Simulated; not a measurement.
A set of cells, compared by their work function (top / bottom face where they differ).

Cell A: a slab of composition Al14, 14 atoms, rectangular cell of 5.65 × 4.00 Å (22.6 Å²), symmetry Pmmm, 8.3 Å thick under 17 Å of vacuum, in-plane vectors held at the given values, so it may be strained; planes from bottom to top: Al2 × 7; a model cell; spin state with PBE: run without spin, k-point mesh 4×6×1.
```
Al
1.0
    5.65300     0.00000     0.00000
    0.00000     3.99727     0.00000
    0.00000     0.00000    24.81949
Al
14
Cartesian
  0.00000   0.00000   8.27463
  2.82650   0.00000   8.27463
  1.41325   1.99864   9.54007
  4.23975   1.99864   9.54007
  0.00000   0.00000  10.99454
  2.82650   0.00000  10.99454
  1.41325   1.99864  12.40974
  4.23975   1.99864  12.40974
  0.00000   0.00000  13.82494
  2.82650   0.00000  13.82494
  1.41325   1.99864  15.27942
  4.23975   1.99864  15.27942
  0.00000   0.00000  16.54485
  2.82650   0.00000  16.54485
```

Cell B: a slab of composition Al14, 14 atoms, rectangular cell of 5.41 × 3.82 Å (20.7 Å²), symmetry Pmmm, 9.5 Å thick under 16 Å of vacuum, in-plane vectors held at the given values, so it may be strained; planes from bottom to top: Al2 × 7; a model cell; spin state with PBE: run without spin, k-point mesh 4×6×1.
```yaml
crystal:
  lattice:
    - [5.40900, 0.00000, 0.00000]
    - [0.00000, 3.82474, 0.00000]
    - [0.00000, 0.00000, 25.63313]
  atoms:
    - { symbol: Al, position: [0.00000, 0.00000, 0.31385] }
    - { symbol: Al, position: [0.50000, 0.00000, 0.31385] }
    - { symbol: Al, position: [0.25000, 0.50000, 0.37678] }
    - { symbol: Al, position: [0.75000, 0.50000, 0.37678] }
    - { symbol: Al, position: [0.00000, 0.00000, 0.43765] }
    - { symbol: Al, position: [0.50000, 0.00000, 0.43765] }
    - { symbol: Al, position: [0.25000, 0.50000, 0.50000] }
    - { symbol: Al, position: [0.75000, 0.50000, 0.50000] }
    - { symbol: Al, position: [0.00000, 0.00000, 0.56235] }
    - { symbol: Al, position: [0.50000, 0.00000, 0.56235] }
    - { symbol: Al, position: [0.25000, 0.50000, 0.62322] }
    - { symbol: Al, position: [0.75000, 0.50000, 0.62322] }
    - { symbol: Al, position: [0.00000, 0.00000, 0.68615] }
    - { symbol: Al, position: [0.50000, 0.00000, 0.68615] }
```

Cell C: a slab of composition Au14, 14 atoms, rectangular cell of 5.41 × 3.82 Å (20.7 Å²), symmetry Pmmm, 10.3 Å thick under 15 Å of vacuum, in-plane vectors held at the given values, so it may be strained; planes from bottom to top: Au2 × 7; a model cell; spin state with PBE: run without spin, k-point mesh 4×6×1.
```xyz
14
Lattice="5.4090 0.0000 0.0000 0.0000 3.8247 0.0000 0.0000 0.0000 25.8343" Properties=species:S:1:pos:R:3 pbc="T T T"
Au     0.0000     0.0000     7.7438
Au     2.7045     0.0000     7.7438
Au     1.3522     1.9124     9.3889
Au     4.0568     1.9124     9.3889
Au     0.0000     0.0000    11.1793
Au     2.7045     0.0000    11.1793
Au     1.3522     1.9124    12.9172
Au     4.0568     1.9124    12.9172
Au     0.0000     0.0000    14.6551
Au     2.7045     0.0000    14.6551
Au     1.3522     1.9124    16.4454
Au     4.0568     1.9124    16.4454
Au     0.0000     0.0000    18.0905
Au     2.7045     0.0000    18.0905
```

Computed with an electronic-structure code (plane waves, PAW), the program's default PAW set, cutoff 500 eV. The structures are at rest with PBE, within the held lattices; other levels are single points on them. Neutral cells; Fermi-Dirac smearing of at most 0.05 eV in the solids, energies taken to zero width. The lattices are those relaxed with PBE or held as stated, so at other levels the solids can be strained. Larger cells are relaxed on a coarser mesh till forces fall under 0.03 eV/Å, which some starts already meet. Cells are local rest points, mostly with their start's symmetry. Spin-orbit coupling is left out. Values are for these cell sizes. A dispersion term ran beside these levels; it doesn't touch the electrons. Vacuum level less Fermi level; the slabs are metallic.

What does r2SCAN give for the work function (top / bottom face where they differ) of each cell (eV)?


| cell | r2SCAN |
|---|---|
| A | 4.03 |
| B | 4.13 |
| C | 5.13 |

With r2SCAN the top face's value is lowest for A and highest for C.

The program is a quantum-chemistry and plane-wave code.
